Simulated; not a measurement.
Structure of molten Al28O43Zn (periodic cell): The frame is taken from the liquid, at a set temperature of 3000 K (mean kinetic temperature of the stretch 2994 K), run with the CHGNet potential and a short-range wall. O atoms were pushed apart under 1.9 Å during the dynamics, to hinder bonds among them. The volume is set by the preparation, not predicted. It is a model cell: composition and starting density were chosen by hand, and all elements were melted together. Levels lie close to the Fermi energy in this frame, and no moments were tried. The stretch lasted under a few ps.

```
CELL_PARAMETERS angstrom
      9.24187     0.00000     0.00000
      0.00000     9.24187     0.00000
      0.00000     0.00000     9.24187
ATOMIC_POSITIONS crystal
  Al 0.76479 0.54970 0.21775
  Al 0.40149 0.09991 0.97901
  Al 0.48486 0.08546 0.29248
  Al 0.34761 0.83272 0.87573
  Al 0.66882 0.32752 0.03418
  Al 0.91027 0.11373 0.53554
  Al 0.59095 0.89764 0.11651
  Al 0.24641 0.31558 0.47741
  Al 0.03664 0.58324 0.54020
  Al 0.01823 0.32321 0.01160
  Al 0.82228 0.06287 0.98572
  Al 0.90063 0.88383 0.23244
  Al 0.59486 0.94402 0.71822
  Al 0.79431 0.79680 0.49238
  Al 0.33599 0.29625 0.16845
  Al 0.66436 0.56871 0.70758
  Al 0.16840 0.00933 0.09081
  Al 0.52296 0.54977 0.39024
  Al 0.60740 0.64268 0.97682
  Al 0.05345 0.61660 0.03564
  Al 0.83500 0.79697 0.80609
  Al 0.55481 0.23694 0.60425
  Al 0.18848 0.17417 0.76894
  Al 0.23968 0.73504 0.31367
  Al 0.16356 0.99245 0.46935
  Al 0.34166 0.74255 0.58217
  Al 0.87593 0.37570 0.76006
  Al 0.04305 0.39895 0.28882
  O  0.04215 0.77391 0.94152
  O  0.61220 0.51280 0.10357
  O  0.31865 0.24438 0.94420
  O  0.95801 0.98348 0.08615
  O  0.04810 0.19131 0.87085
  O  0.06559 0.41544 0.47517
  O  0.92124 0.48034 0.08572
  O  0.85600 0.39594 0.29899
  O  0.92796 0.77193 0.64343
  O  0.66888 0.71789 0.81699
  O  0.35232 0.91716 0.47721
  O  0.84145 0.24446 0.03392
  O  0.76538 0.98742 0.81955
  O  0.34919 0.33953 0.66636
  O  0.11180 0.58543 0.21577
  O  0.52016 0.26888 0.12196
  O  0.57995 0.98239 0.97139
  O  0.21504 0.16702 0.38433
  O  0.47532 0.07902 0.75426
  O  0.66822 0.64828 0.37051
  O  0.41791 0.81176 0.08999
  O  0.74228 0.98377 0.60200
  O  0.80763 0.25021 0.61772
  O  0.67220 0.37362 0.84712
  O  0.12846 0.28232 0.17534
  O  0.23167 0.64095 0.73253
  O  0.49886 0.17372 0.44725
  O  0.38487 0.39385 0.31282
  O  0.14584 0.89803 0.28630
  O  0.88177 0.52783 0.63246
  O  0.15931 0.72294 0.51949
  O  0.90252 0.72977 0.33453
  O  0.93601 0.01280 0.40455
  O  0.35971 0.61479 0.40386
  O  0.51087 0.75098 0.63863
  O  0.23987 0.97639 0.90459
  O  0.73186 0.75932 0.08112
  O  0.06568 0.09327 0.61591
  O  0.66845 0.98878 0.28586
  O  0.59708 0.47588 0.55247
  O  0.44380 0.61219 0.87744
  O  0.10169 0.44849 0.88004
  O  0.32560 0.07591 0.16951
  Zn 0.31244 0.44181 0.86114
```

The numbers are results of PBE, scalar-relativistic without spin-orbit coupling (plane waves to 420 eV, PAW), not measurements. Sampling: the zone centre alone; Fermi-Dirac width 0.1 eV; no spin polarisation. One k-point is coarse where levels lie close to the Fermi energy, as here: forces can move by some tenths of an eV/Å on a denser mesh.

Q: What static pressure (without the ions' kinetic part) does the frame have on this sampling and cutoff?

A: 5.89 GPa

Q: Give the forces on the atoms.

A: 
```
atom     Fx     Fy     Fz
----  -----  -----  -----
Al1    2.83   1.24   2.17
Al2    6.23  -4.52  -1.24
Al3    1.15  -0.68   2.17
Al4    0.76  -6.66   0.57
Al5    0.47   2.43  -0.07
Al6   -6.66   2.91   4.31
Al7    1.25  -5.29   6.44
Al8    3.22   2.41   1.40
Al9   -0.88   3.90   2.47
Al10   0.73   0.25  -0.16
Al11   0.13  -0.36  -2.15
Al12   0.83   1.28   2.70
Al13   1.24  -1.13  -1.34
Al14   0.68   1.29  -0.37
Al15  -2.05  -0.22  -0.58
Al16  -2.24  -2.73  -3.88
Al17  -4.03  -2.66   2.05
Al18  -1.18  -4.08   1.26
Al19  -2.58   1.16   1.08
Al20  -0.21  -1.32  -1.17
Al21   5.35   2.80   0.83
Al22   0.49   2.00   1.72
Al23   2.92  -0.69  -2.35
Al24  -1.06  -1.60   0.85
Al25   0.51   0.46  -2.33
Al26  -2.76  -1.23  -1.59
Al27  -0.74  -1.32  -2.47
Al28  -2.49   2.60  -0.47
O29   -1.58  -0.46  -0.19
O30    1.52  -2.25   1.47
O31   -3.12   4.62  -0.80
O32    1.19   1.19   0.12
O33   -3.93   0.05   2.60
O34    3.81  -2.08  -0.01
O35   -0.95   2.39  -2.75
O36   -1.92   0.02   1.14
O37   -2.00   0.61  -1.10
O38    2.72  -0.15   0.67
O39   -1.68  -0.31   0.29
O40   -2.30  -1.65  -0.05
O41    3.32  -1.34   3.86
O42   -2.05  -2.40  -1.73
O43    2.88   1.10   0.78
O44   -0.20  -3.98  -0.01
O45   -2.06   5.45  -3.08
O46   -0.82  -1.69   1.25
O47   -1.23   1.98  -0.53
O48    1.85   2.01  -1.52
O49   -0.69  -0.59  -0.36
O50   -1.35  -2.53  -5.15
O51   -0.34   0.67   1.31
O52    1.57   2.13  -1.77
O53    0.73  -0.40  -3.50
O54    1.77   1.88   0.15
O55    0.40   0.57   0.31
O56   -0.58  -0.14   1.80
O57   -0.17   0.05  -3.19
O58   -2.67  -1.96   3.50
O59   -1.18   1.33  -3.07
O60   -0.26  -0.33   0.66
O61    1.04  -4.57  -6.49
O62   -1.74   4.10   0.80
O63    3.40   2.11   1.23
O64   -0.10   2.95   1.12
O65    0.05   0.59   0.64
O66    6.22  -0.26   3.07
O67   -2.36  -0.72  -3.27
O68   -0.85  -2.20   2.04
O69    0.19  -0.40   1.20
O70   -1.74   0.77   1.60
O71    2.72   1.31  -1.37
Zn72   0.58   2.27  -1.53
```
(forces in eV/Å)
